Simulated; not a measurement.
A computed series for SnS2: response to strain

The reference is SnS2 in the CdI2 type structure (space group P-3m1, No. 164; a = 3.669 Å, c = 5.808 Å; layered, stacked along the Cartesian z axis). Axes: x lies along a and z along c of the hexagonal cell.

Strains are applied to the cell and any free atomic positions relax; under biaxial strain the out-of-plane vector relaxes too.

The values are results of plane-wave PAW DFT at the PBE-D3(BJ) level (unnamed code 420 eV), no spin-orbit coupling, earlier PAW set, not measurements.

Notes on the quantities. pressure: mean of the normal stresses, compression positive; electron mass: principal values.

```csv
case,volume per atom,pressure,electron mass
base,22.57 Å³,0.00 GPa,"0.24, 0.45, 0.76 mₑ (off the special points)"
"biaxial strain −4.92 %, plane normal [001], relaxed out of plane",21.17 Å³,5.98 GPa,–
"biaxial strain −4.91 %, plane normal [001], relaxed out of plane",21.17 Å³,5.96 GPa,–
"biaxial strain −2.67 %, plane normal [001], relaxed out of plane",___,___,"0.22, 0.60, 0.70 mₑ (off the special points)"
"biaxial strain +0.57 %, plane normal [001], relaxed out of plane",22.71 Å³,-0.54 GPa,"0.24, 0.44, 0.78 mₑ (off the special points)"
"biaxial strain +1.06 %, plane normal [001], relaxed out of plane",22.82 Å³,-0.98 GPa,"0.25, 0.44, 0.79 mₑ (off the special points)"
isotropic strain −0.67 %,22.12 Å³,0.95 GPa,"0.24, 0.41, 0.75 mₑ (off the special points)"
isotropic strain +0.35 %,22.81 Å³,-0.45 GPa,"0.24, 0.67, 0.80 mₑ (off the special points)"
uniaxial strain ε_yy = +2.74 %,23.19 Å³,-1.42 GPa,"0.25, 0.49, 0.80 mₑ (off the special points)"
uniaxial strain ε_zz = +3.53 %,23.37 Å³,-0.50 GPa,"0.24, 0.74, 0.89 mₑ (off the special points)"
```

Task: What belongs in the blanks?

Result: 
- biaxial strain −2.67 %, plane normal [001], relaxed out of plane, volume per atom: 21.85 Å³
- biaxial strain −2.67 %, plane normal [001], relaxed out of plane, pressure: 2.93 GPa

The levels and masses belong to the bands next to the band gap. Masses are band curvatures over ±0.01 Å⁻¹ around the lowest conduction-band point sampled (for the base cell, a point of the 10 × 10 × 6 k-mesh), which need not be the true minimum. Jumps between small strains, such as from 0.45 to 0.67 mₑ, can come from this sampling and should not be read as an effect of strain. Stability against distortions was not tested. Labels are those of the standard path for the cell's own space group.
